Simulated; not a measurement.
Start from Sn (space group I4_1/amd, No. 141).

Space group I4₁/amd, origin choice 1 (No. 141); a = b = 5.947 Å, c = 3.212 Å, α = β = γ = 90.00°

| atom | site | symmetry | x | y | z |
|---|---|---|---|---|---|
| Sn | 4a | -4m2 | 0.0000 | 0.0000 | 0.0000 |
(The calculation used a cell of 2 atoms; values per cell refer to that cell.)

Calculations: plane-wave PAW DFT at the PBE level (unnamed code 420 eV), spin-orbit coupling left out.

Before the change:

| Item | Result |
|---|---|
| Band gap | zero |
| Lattice parameter a | 5.947 Å |

It is then changed as follows: Co takes the place of Sn on all its sites, then cell and atoms are relaxed.

Question: How does this affect the band gap?

Answer: The band gap stays zero.

Question: Predict the new lattice parameter a.

Answer: The lattice parameter a shrinks by 1.444 Å to 4.503 Å.

The magnetic state is the one reached from the starting moments; the real material's order can differ, and small cells can't hold many antiferromagnetic ones. No phonon test of stability was made. As relaxed here, Co is a hypothetical phase, not in the database extracts checked.
